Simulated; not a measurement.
**A computed series for FeGe: response to strain**

The reference is FeGe (space group P6/mmm, No. 191; ferromagnetic; a cell from a computed database, its experimental status unchecked).

```xyz
6
Lattice="4.9909 0.0000 0.0000 -2.4954 4.3222 0.0000 0.0000 0.0000 4.1165" Properties=species:S:1:pos:R:3 pbc="T T T"
Fe     2.4954     0.0000     0.0000
Fe     1.2477     2.1611     0.0000
Fe    -1.2477     2.1611     0.0000
Ge     0.0000     0.0000     0.0000
Ge     0.0000     2.8815     2.0582
Ge     2.4954     1.4407     2.0582
```

Cartesian axes are those of the cell as printed.

Strains are applied to the cell and any free atomic positions relax; under biaxial strain the out-of-plane vector relaxes too; under stress the whole cell relaxes.

All numbers come from r2SCAN (PAW, no spin-orbit coupling), earlier PAW set.

Notes on the quantities. energy relative to the base: free energy F; pressure: mean of the normal stresses, compression positive.

```csv
variant,largest site moment,energy relative to the base,pressure
base,2.40 μB,0 meV/atom,0.0 GPa
"biaxial strain −2.12 %, plane normal [001], relaxed out of plane",2.28 μB,+14 meV/atom,4.8 GPa
"biaxial strain −1.50 %, plane normal [001], relaxed out of plane",2.32 μB,+6.7 meV/atom,3.3 GPa
"biaxial strain −1.12 %, plane normal [001], relaxed out of plane",2.34 μB,+3.7 meV/atom,2.4 GPa
"biaxial strain −0.33 %, plane normal [001], relaxed out of plane",2.38 μB,+0.3 meV/atom,0.7 GPa
tensor shear ε_yz = +1.90 %,2.40 μB,+3.3 meV/atom,0.1 GPa
"uniaxial stress, 2 GPa tension along x",2.42 μB,+0.9 meV/atom,–
```

The magnetic state is the one reached from the starting moments; the real material's order can differ, and small cells can't hold many antiferromagnetic ones. Without a gap, meshes like the base's 11×11×11 leave anisotropic stresses uncertain by several tenths of a GPa, and small strain energies with them. Beyond what the load breaks, stability against distortions was not tested.
